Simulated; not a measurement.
Surface energy of the (11-22) surface of hcp Zn in its 1x1 cell, outermost plane spacing 1.17 Å in the ideal cut, worked from total energies, which count from the potentials' own zero.

Method: PBEsol, at the PBE geometry (plane waves to 420 eV, PAW).

Slab: 20 atoms, 10.5 Å thick at the start; k 8x7x1, smearing 0.1 eV, dipole-corrected; single point; on the structure that PBE left under its start's symmetry; no spin, no spin-orbit, no U.

| quantity | value |
|---|---|
| slab, Zn20 | -65614.1325 eV |
| bulk cell, Zn2, on the slab's in-plane mesh | -6561.7725 eV |
| area of one face | 26.141 Å² |

**Question.** What surface energy follows, as the mean over the slab's two faces?

**Answer.** the slab holds N = 10 bulk cells, so E(slab) − N·E(bulk) = 3.593 eV. Divided by 2A = 52.28 Å² this is 68.7 meV/Å², and with 1 eV/Å² = 16.02 J/m², γ = 1.10 J/m².
